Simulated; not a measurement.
Start of a relaxation of (BaO)6/(NaCl)6 rock salt (001) superlattice on BaO:

```xyz
24
Lattice="3.9412 0.0000 0.0000 0.0000 3.9412 0.0000 0.0000 0.0000 33.8983" Properties=species:S:1:pos:R:3 pbc="T T T"
Ba     0.0000     0.0000     0.0000
O      1.9706     1.9706     0.0000
Ba     1.9706     1.9706     2.7869
O      0.0000     0.0000     2.7869
Ba     0.0000     0.0000     5.5737
O      1.9706     1.9706     5.5737
Ba     1.9706     1.9706     8.3606
O      0.0000     0.0000     8.3606
Ba     0.0000     0.0000    11.1474
O      1.9706     1.9706    11.1474
Ba     1.9706     1.9706    13.9343
O      0.0000     0.0000    13.9343
Na     0.0000     0.0000    16.7592
Cl     1.9706     1.9706    16.7592
Na     1.9706     1.9706    19.6220
Cl     0.0000     0.0000    19.6220
Na     0.0000     0.0000    22.4849
Cl     1.9706     1.9706    22.4849
Na     1.9706     1.9706    25.3477
Cl     0.0000     0.0000    25.3477
Na     0.0000     0.0000    28.2106
Cl     1.9706     1.9706    28.2106
Na     1.9706     1.9706    31.0735
Cl     0.0000     0.0000    31.0735
```

Computed with PBE (plane waves to 420 eV, PAW). No spin–orbit coupling. Its k-point mesh 6×6×1, Fermi–Dirac width 0.01 eV.

Held fixed: cell quantities a, b, angles; free forces relaxed under 0.02 eV/Å.

Problem. What does it relax into, and how much energy is released?

Solution. The energy falls by 0.410 eV, and the end has space group P4/nmm, which the start had and the run cannot lower.

```xyz
24
Lattice="3.9412 0.0000 0.0000 0.0000 3.9412 0.0000 0.0000 0.0000 34.4096" Properties=species:S:1:pos:R:3 pbc="T T T"
Ba     0.0000     0.0000     0.1477
O      1.9706     1.9706     0.1817
Ba     1.9706     1.9706     2.8818
O      0.0000     0.0000     2.8519
Ba     0.0000     0.0000     5.6847
O      1.9706     1.9706     5.7067
Ba     1.9706     1.9706     8.4598
O      0.0000     0.0000     8.4378
Ba     0.0000     0.0000    11.2626
O      1.9706     1.9706    11.2926
Ba     1.9706     1.9706    13.9967
O      0.0000     0.0000    13.9627
Na     0.0000     0.0000    16.8969
Cl     1.9706     1.9706    17.1532
Na     1.9706     1.9706    19.9983
Cl     0.0000     0.0000    19.9362
Na     0.0000     0.0000    22.8250
Cl     1.9706     1.9706    22.8465
Na     1.9706     1.9706    25.7290
Cl     0.0000     0.0000    25.7075
Na     0.0000     0.0000    28.5557
Cl     1.9706     1.9706    28.6178
Na     1.9706     1.9706    31.6571
Cl     0.0000     0.0000    31.4008
```
